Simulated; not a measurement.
# InP (model structure, started from the beta GaS type, P6₃/mmc, No. 194, 8 atoms in the cell)

Method: PBEsol (plane waves, PAW).

Settings: plane-wave cutoff 500 eV, 12×12×4 k mesh (along the axes of the cell as run), Fermi–Dirac smearing 0.05 eV, scalar-relativistic PAW data made under PBE.

Cell (relaxed at this level):

```cif
data_In4P4
_chemical_formula_sum 'In4 P4'
_space_group_name_H-M_alt 'P 1'
_space_group_IT_number 1
_cell_length_a 4.24951
_cell_length_b 4.24951
_cell_length_c 13.67381
_cell_angle_alpha 90.000
_cell_angle_beta 90.000
_cell_angle_gamma 120.000
loop_
_space_group_symop_operation_xyz
  'x, y, z'
loop_
_atom_site_label
_atom_site_type_symbol
_atom_site_fract_x
_atom_site_fract_y
_atom_site_fract_z
_atom_site_occupancy
In1 In 0.33333 0.66667 0.07893 1
In2 In 0.66667 0.33333 0.57893 1
In3 In 0.66667 0.33333 0.92107 1
In4 In 0.33333 0.66667 0.42107 1
P1 P 0.33333 0.66667 0.62917 1
P2 P 0.66667 0.33333 0.12917 1
P3 P 0.66667 0.33333 0.37083 1
P4 P 0.33333 0.66667 0.87083 1
```

| Quantity | Result |
|---|---|
| band gap | none |

Note: the relaxation could raise the start's symmetry but not lower it, so the cell can be a saddle point; the cell has widely spaced layers and the level no dispersion term, so their spacing and the moduli can rest on weak binding.

Spin–orbit coupling is not included.

A model structure was made by putting elements into a prototype or built by hand; it is no filed structure, need not be a known phase, and can be a saddle point held by its symmetry.
